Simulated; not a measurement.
Input and output of a self-consistent single point for Lu (P-3m1, 2 atoms in the cell) (unnamed code).

Computed with PBE (plane waves, PAW; the unnamed code).

```xyz
2
Lattice="1.7412 -3.0159 0.0000 1.7412 3.0159 0.0000 0.0000 0.0000 5.5222" Properties=species:S:1:pos:R:3 pbc="T T T"
Lu     1.7412     1.0053     1.4306
Lu     1.7412    -1.0053     4.1417
```

Reference input (self-consistent single point, DFT, PBE, plane waves, default PAW files): basis.ecutwfc = 30.9 Ry; kpoints.mp_grid.grid = 11 11 6; hamiltonian.xc = pbe; hamiltonian.pseudopotentials = {kind: paw} (the program's default PAW files); scf.occupations.method = gaussian; scf.occupations.width = 0.0073 Ry. This run's input differs from it in these lines:

Unnamed-code input:
```diff
@@ -12,3 +12,3 @@
 kpoints:
-  mp_grid: { grid: [11, 11, 6] }
+  mp_grid: { grid: [26, 26, 14] }
 hamiltonian:
@@ -17,3 +17,3 @@
 scf:
-  occupations: { method: gaussian, width: 0.0073 Ry }
+  occupations: { method: gaussian, width: 0.0015 Ry }
 output:
```

The program printed (abridged):

```
SCF iter   1: F=—  HF=-29464.849382 eV  |F-HF|=—  |Δ(HF+E_count)|=         —  Δρ=2.01e-3  dr2=1.88e-3  ethr=1.77e-3  ⟨swp⟩=5.4  Hψ=120223  notcnv=0  defer=2
all-band conjugate gradients solve this SCF's bands
preconditioner: auto → Kerker (q_TF=auto, 2.662 Å⁻¹)
SCF iter   2: F=—  HF=-29464.843422 eV  |F-HF|=—  |Δ(HF+E_count)|=   5.96e-3  Δρ=1.90e-3  dr2=1.82e-3  ethr=3.75e-6  ⟨swp⟩=3.5  Hψ=84732  notcnv=0  defer=1115
   [... lines left out ...]
SCF iter   6: F=—  HF=-29464.841676 eV  |F-HF|=—  |Δ(HF+E_count)|=   8.47e-7  Δρ=1.68e-5  dr2=1.06e-7  ethr=6.86e-9  ⟨swp⟩=2.5  Hψ=50572  notcnv=0  defer=1115
SCF iter   7: F=—  HF=-29464.841675 eV  |F-HF|=—  |Δ(HF+E_count)|=   7.91e-7  Δρ=6.72e-6  dr2=1.56e-8  ethr=2.00e-10  ⟨swp⟩=12.4  Hψ=192218  notcnv=0
SCF iter   8: F=—  HF=-29464.841675 eV  |F-HF|=—  |Δ(HF+E_count)|=   2.90e-7  Δρ=2.51e-6  dr2=1.36e-9  ethr=3.12e-11  ⟨swp⟩=7.0  Hψ=143895  notcnv=0
SCF iter   9: F=-29464.841675 eV  HF=-29464.841675 eV  |F-HF|=2.49e-9  |Δ(HF+E_count)|=   3.06e-8  Δρ=9.83e-7  dr2=2.63e-10  ethr=2.73e-12  ⟨swp⟩=6.2  Hψ=132016  notcnv=0
SCF 1 converged in 9 iterations: F = -29464.841675 eV  dr2 = 2.63e-10
Free energy (F): -29464.841675 eV
Internal energy: -29464.840701 eV  (E = F + TS)
E sigma→0 (E₀):  -29464.841188 eV
Entropy (-TS):   -0.000974 eV (-0.487 meV/atom)
Fermi energy:    13.788186 eV
--- Forces (eV/Å), atoms counted from 1 ---
  atom   1  Lu    -0.00000000    -0.00000000    -0.22177799
  atom   2  Lu    -0.00000000     0.00000000     0.22177799
--- Stress (GPa, compression-positive) ---
        0.603278      -0.000000      -0.000000
       -0.000000       0.603278       0.000000
        0.000000       0.000000      -0.676207
  P = ⅓ Tr σ = 0.1768 GPa (1.768 kbar)
  The stress holds the Pulay correction. Without it, at fixed plane waves, as pw.x and ABINIT print it: P = 0.1353 GPa
```

The run converged in 9 iterations. Against the reference run the free energy rises by 5.2 meV/atom, the pressure moves little (0.14 to 0.18 GPa) and the largest force hardly changes (0.220 to 0.222 eV/Å).

The starting cell has typed, rounded lattice constants, without a prior relaxation at this level. Its lattice was rescaled by up to half a per cent. One atom was moved a little off its site on purpose. The unnamed code's pressure includes its estimate of the finite-basis (Pulay) stress.

Cost on one core of a shared machine: roughly 50 s.
